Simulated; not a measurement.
Start from WSe$_{2}$ in the 2H-MoS2 type structure (space group P6_3/mmc, No. 194; a = 3.2791 Å, c = 12.7861 Å; layered, stacked along the Cartesian z axis).

(Cell as relaxed with PBE-D3(BJ).)

Levels (PAW): PBE-D3(BJ) (420 eV, no spin-orbit coupling); r2SCAN+rVV10 (500 eV, no SOC).

Each level relaxes its own structure.

| base | PBE-D3(BJ) | r2SCAN+rVV10 |
|---|---|---|
| volume per atom | 19.84 Å³ | 20.67 Å³ |
| lattice parameter a | 3.279 Å | 3.300 Å |
| band gap | 0.87 eV | 1.12 eV |

Perturbation: cell and atoms relaxed at a pressure of 7 GPa.

| quantity | PBE-D3(BJ) | r2SCAN+rVV10 |
|---|---|---|
| hole mass | 2.1 mₑ along c, 0.51 mₑ across (at Γ) | 1.4 mₑ along c, 0.53 mₑ across (at Γ) |
| gap character | indirect, Γ → K–Γ (47 % along) | indirect, Γ → k = (0.182, 0.182, 0) in the run's primitive reciprocal basis |
| c/a ratio | 3.783 | 3.810 |
| band gap | 0.56 eV | 0.77 eV |
| shift of the gap caused by the change | -0.31 eV | -0.35 eV |

They agree on the gap character: both gaps are indirect, from Γ to the same conduction valley between K and Γ, which the table labels in two ways; PBE-D3(BJ)'s c/a ratio lies 0.027 below r2SCAN+rVV10's; PBE-D3(BJ)'s band gap lies 0.217 eV below r2SCAN+rVV10's; PBE-D3(BJ)'s shift of the gap caused by the change lies 0.033 eV above r2SCAN+rVV10's. Neither level is exact; r2SCAN+rVV10 is the comparison here, not a measurement.

Spin-orbit coupling, missing from the scalar runs, can matter with W. Load acts through the strain it causes; cell and atoms are relaxed under it. Effective masses come from finite differences of ±0.01 Å⁻¹. Stability against distortions was not tested. Competing high-pressure phases were not computed.
